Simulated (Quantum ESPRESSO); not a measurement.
Quantum ESPRESSO run on TaOs3 (Pm-3m, 4 atoms in the cell): self-consistent single point

Method: PBEsol, PseudoDojo standard norm-conserving (PBESOL) pseudopotentials (plane waves; Quantum ESPRESSO 7.5).

The input file:

```fortran
&CONTROL
  calculation = 'scf'
  prefix = 'TaOs3'
  outdir = './tmp'
  pseudo_dir = './'
  tprnfor = .true.
  tstress = .true.
/
&SYSTEM
  ibrav = 0
  nat = 4
  ntyp = 2
  ecutwfc = 75
  occupations = 'smearing'
  smearing = 'fermi-dirac'
  degauss = 0.0073499
/
&ELECTRONS
  conv_thr = 1.0d-10
  mixing_beta = 0.4
/
ATOMIC_SPECIES
Ta   180.9479  Ta.upf
Os   190.2300  Os.upf
ATOMIC_POSITIONS {angstrom}
Ta    0.00000000    0.00000000    0.00000000
Os    0.00000000    1.95748500    1.95748500
Os    1.95748500    0.00000000    1.95748500
Os    1.95748500    1.95748500    0.00000000
K_POINTS {automatic}
7 7 7  0 0 0
CELL_PARAMETERS {angstrom}
   3.91497000     0.00000000     0.00000000
   0.00000000     3.91497000     0.00000000
   0.00000000     0.00000000     3.91497000
```

Output (repeated stretches shortened):

```
     Message from routine setup:
     using ibrav=0 with symmetry is DISCOURAGED, use correct ibrav instead
     G-vector sticks info
     --------------------
     sticks:   dense  smooth     PW     G-vecs:    dense   smooth      PW
     Sum        1305    1305    373                35513    35513    5449

     bravais-lattice index     =            0
     lattice parameter (alat)  =       7.3982  a.u.
     unit-cell volume          =     404.9318 (a.u.)^3
     number of atoms/cell      =            4
     number of atomic types    =            2
     number of electrons       =        61.00
     number of Kohn-Sham states=           37
     kinetic-energy cutoff     =      75.0000  Ry
     charge density cutoff     =     300.0000  Ry
     scf convergence threshold =      1.0E-10
     mixing beta               =       0.4000
     number of iterations used =            8  plain     mixing
     Exchange-correlation= PBESOL
                           (   1   4  10   8   0   0   0)

     crystal axes: (cart. coord. in units of alat)
               a(1) = (   1.000000   0.000000   0.000000 )
               a(2) = (   0.000000   1.000000   0.000000 )
               a(3) = (   0.000000   0.000000   1.000000 )

     reciprocal axes: (cart. coord. in units 2 pi/alat)
               b(1) = (  1.000000  0.000000  0.000000 )
               b(2) = (  0.000000  1.000000  0.000000 )
               b(3) = (  0.000000  0.000000  1.000000 )

     ./Ta.upf
     Pseudo is Norm-conserving + core correction, Zval = 13.0
     Using radial grid of 1432 points,  8 beta functions with:

     ./Os.upf
     Pseudo is Norm-conserving + core correction, Zval = 16.0
     Using radial grid of 1328 points,  8 beta functions with:

     atomic species   valence    mass     pseudopotential
     Ta               13.00   180.94790     Ta( 1.00)
     Os               16.00   190.23000     Os( 1.00)

     48 Sym. Ops., with inversion, found

   Cartesian axes

     site n.     atom                  positions (alat units)
         1        Ta     tau(   1) = (   0.0000000   0.0000000   0.0000000  )
         2        Os     tau(   2) = (   0.0000000   0.5000000   0.5000000  )
         3        Os     tau(   3) = (   0.5000000   0.0000000   0.5000000  )
         4        Os     tau(   4) = (   0.5000000   0.5000000   0.0000000  )

     number of k points=    20  Fermi-Dirac smearing, width (Ry)=  0.0073
                       cart. coord. in units 2pi/alat
        k(    1) = (   0.0000000   0.0000000   0.0000000), wk =   0.0058309
        k(    2) = (   0.0000000   0.0000000   0.1428571), wk =   0.0349854
        k(    3) = (   0.0000000   0.0000000   0.2857143), wk =   0.0349854
   [... 17 lines left out ...]

     Dense  grid:    35513 G-vectors     FFT dimensions: (  45,  45,  45)

     Initial potential from superposition of free atoms

     starting charge      60.9986, renormalised to      61.0000

     Self-consistent Calculation

     iteration #  1     ecut=    75.00 Ry     beta= 0.40
     Davidson diagonalization with overlap
     ethr =  1.00E-02,  avg # of iterations =  2.6

     Threshold (ethr) on eigenvalues was too large:
     Diagonalizing with lowered threshold

     Davidson diagonalization with overlap
     ethr =  1.62E-04,  avg # of iterations =  3.8

     total energy              =    -737.18376714 Ry
     estimated scf accuracy    <       0.12745200 Ry

     iteration #  2     ecut=    75.00 Ry     beta= 0.40
     Davidson diagonalization with overlap
     ethr =  2.09E-04,  avg # of iterations =  2.0

     total energy              =    -737.18602729 Ry
     estimated scf accuracy    <       0.01925588 Ry

     iteration #  3     ecut=    75.00 Ry     beta= 0.40
     Davidson diagonalization with overlap
     ethr =  3.16E-05,  avg # of iterations =  4.2

     total energy              =    -737.18863178 Ry
     estimated scf accuracy    <       0.01019754 Ry

   [... 8 blocks of this kind left out ...]

     iteration # 12     ecut=    75.00 Ry     beta= 0.40
     Davidson diagonalization with overlap
     ethr =  4.14E-12,  avg # of iterations =  2.2

     total energy              =    -737.18995489 Ry
     estimated scf accuracy    <          2.8E-10 Ry

     iteration # 13     ecut=    75.00 Ry     beta= 0.40
     Davidson diagonalization with overlap
     ethr =  4.58E-13,  avg # of iterations =  4.5

     End of self-consistent calculation

          k = 0.0000 0.0000 0.0000 (  4385 PWs)   bands (ev):

   -62.5823 -62.5089 -62.5089 -44.1427 -22.2161 -22.2161 -22.2161 -21.8040
   -21.8040 -21.8040 -21.6366 -21.6366 -21.6366 -10.6460 -10.6460 -10.6460
    13.6064  16.8568  16.9398  16.9398  17.6908  17.6908  17.6908  21.5106
    21.5106  21.5106  24.2395  24.2395  25.9751  26.2702  26.2702  26.2702
    26.6167  26.6167  26.6167  27.9967  27.9967

          k = 0.0000 0.0000 0.1429 (  4449 PWs)   bands (ev):

   -62.5791 -62.5121 -62.5089 -44.1427 -22.1999 -22.1999 -22.1889 -21.8094
   -21.8094 -21.8059 -21.6664 -21.6477 -21.6477 -10.6598 -10.6496 -10.6496
    13.9174  17.0250  17.1412  17.1956  17.8249  17.9096  17.9096  21.2543
    21.6742  21.6742  23.9156  24.2972  24.5974  24.5974  25.1422  25.5854
    26.6180  27.1812  27.1812  27.6144  27.7271

   [... 18 blocks of this kind left out ...]

     the Fermi energy is    23.3871 ev

!    total energy              =    -737.18995489 Ry
     estimated scf accuracy    <          1.3E-11 Ry
     smearing contrib. (-TS)   =      -0.00926022 Ry
     internal energy E=F+TS    =    -737.18069467 Ry

     The total energy is F=E-TS. E is the sum of the following terms:
     one-electron contribution =     -92.84408895 Ry
     hartree contribution      =      86.82923791 Ry
     xc contribution           =    -152.60950796 Ry
     ewald contribution        =    -578.55633567 Ry

     convergence has been achieved in  13 iterations

     Forces acting on atoms (cartesian axes, Ry/au):

     atom    1 type  1   force =     0.00000000    0.00000000    0.00000000
   [... zero for the other atoms too ...]

     Total force =     0.000000     Total SCF correction =     0.000000

          total   stress  (Ry/bohr**3)                   (kbar)     P=      -62.82
  -0.00042702   0.00000000   0.00000000          -62.82        0.00        0.00
   0.00000000  -0.00042702   0.00000000            0.00      -62.82        0.00
   0.00000000   0.00000000  -0.00042702            0.00        0.00      -62.82

   JOB DONE.
```

The run converged in 13 iterations.

The starting cell comes from a database of computed structures (which also holds hypothetical and non-ambient phases and stackings), without a prior relaxation at this level. Spin polarisation is off. With a pressure of about -6 GPa the cell is away from its equilibrium volume at this level.

Cost on one core of a shared machine: roughly 90 s.
